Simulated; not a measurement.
## CsPbBr3, pressure series

Start from CsPbBr₃ in the cubic perovskite structure (space group Pm-3m, No. 221; a = 6.003 Å).

Cell and atoms are relaxed at each pressure.

The values are results of an electronic-structure code, PBE, PAW, cutoff 420 eV, no spin-orbit coupling, not measurements.

```
pressure (GPa)  volume per atom (Å³/atom)
--------------  -------------------------
-2                                 50.569
-1                                      ?
0                                  43.260
1.8                                39.928
9                                  33.275
18                                 29.252
30                                 26.136
45                                 23.644
60                                 21.889
```

Q: Fit the third-order Birch–Murnaghan form P(V) = (3B₀/2)[(V₀/V)^(7/3) − (V₀/V)^(5/3)]·[1 + (3/4)(B₀′ − 4)((V₀/V)^(2/3) − 1)] (squares taken in P) to the rows shown and predict the withheld row.

A: Least squares on the printed values gives V₀ = 43.294 Å³/atom, B₀ = 19.5 GPa, B₀′ = 4.3; this predicts 45.885 Å³/atom, and the run gives 46.045 Å³/atom, 0.160 higher.

The mesh was chosen for an insulator and is coarse for the gapless case. Load acts through the strain it causes; cell and atoms are relaxed under it. Stability against distortions was not tested. No other phases were tried under pressure. All final runs are without spin polarisation. Many cubic perovskites are stable only at high temperature; tilts and polar distortions were not tested. This is not the structure that CsPbBr3 has at room temperature and ambient pressure.
